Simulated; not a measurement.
AlAs under load (space group R3m), r2SCAN with spin-orbit coupling, rigid bands. Condition of this run: uniaxial stress along [111] of 2 GPa (compression positive) (the target of the relaxation). Band gap 1.63 eV, N_c = 1.70e19 cm⁻³ and N_v = 9.87e18 cm⁻³ at 300 K, conductivity masses of 0.328 mₑ (electrons) and 0.435 mₑ (holes). Take k_BT = 0.02585 eV.

What thermal injection velocity √(2k_BT/πm) limits a ballistic channel?

9.39e6 cm/s for electrons and 8.16e6 cm/s for holes, a ratio of √(m_h/m_e) = 1.15, for dilute carriers.

A film of it is 2 nm thick. Estimate the confinement energies in an infinite well.

ħ²π²/(2m t²) = 0.376 eV·nm²/(m/mₑ × t²) gives 287 meV for electrons and 216 meV for holes, so the gap would widen to about 2.13 eV. Finite barriers and nonparabolic bands lower this, and with several valleys or bands the heaviest mass along the normal sets the lowest level, not this average.

Find the intrinsic carrier density and the intrinsic Fermi level.

n_i = √(N_c N_v) exp(−E_g/2k_BT) = 1.30e19 × exp(−31.53) = 2.6e5 cm⁻³. The level lies (k_BT/2) ln(N_v/N_c) = -7 meV from mid-gap (positive towards the conduction band). Each 0.1 eV added to the gap lowers n_i by a factor of 6.9.

Rigid bands with the computed gap; masses take one relaxation time for all states.
